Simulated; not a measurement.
**W2C: pressure series**

Base system: W₂C (space group P-3m1, No. 164).

```
CELL_PARAMETERS angstrom
      3.03475     0.00000     0.00000
     -1.51737     2.62817     0.00000
      0.00000     0.00000     4.65634
ATOMIC_POSITIONS crystal
  C  0.00000 0.00000 0.00000
  W  0.33333 0.66667 0.25517
  W  0.66667 0.33333 0.74483
```

Cell and atoms are relaxed at each pressure.

All numbers come from PBE-D3(BJ) (PAW; 420 eV plane waves; without spin-orbit coupling).

Notes on the quantities. enthalpy: H = E + PV relative to the base's energy.

| change | lattice parameter a | enthalpy |
|---|---|---|
| base | 3.035 Å | – |
| pressure −2 GPa | (withheld) | -0.16 eV/atom |
| pressure −1 GPa | 3.038 Å | -0.08 eV/atom |
| pressure 0.3 GPa | 3.034 Å | +0.02 eV/atom |
| pressure 0.7 GPa | 3.032 Å | +0.05 eV/atom |
| pressure 1.5 GPa | 3.029 Å | +0.12 eV/atom |
| pressure 3 GPa | 3.024 Å | +0.23 eV/atom |
| pressure 5 GPa | 3.017 Å | +0.38 eV/atom |
| pressure 7.5 GPa | 3.008 Å | +0.57 eV/atom |
| pressure 10 GPa | 2.999 Å | +0.76 eV/atom |

Problem. Some entries are withheld; estimate them.

Solution. 
- pressure −2 GPa, lattice parameter a: 3.042 Å

Load acts through the strain it causes; cell and atoms are relaxed under it. Whether these cells are dynamically stable was not tested. Competing high-pressure phases were not computed. All final runs are without spin polarisation.
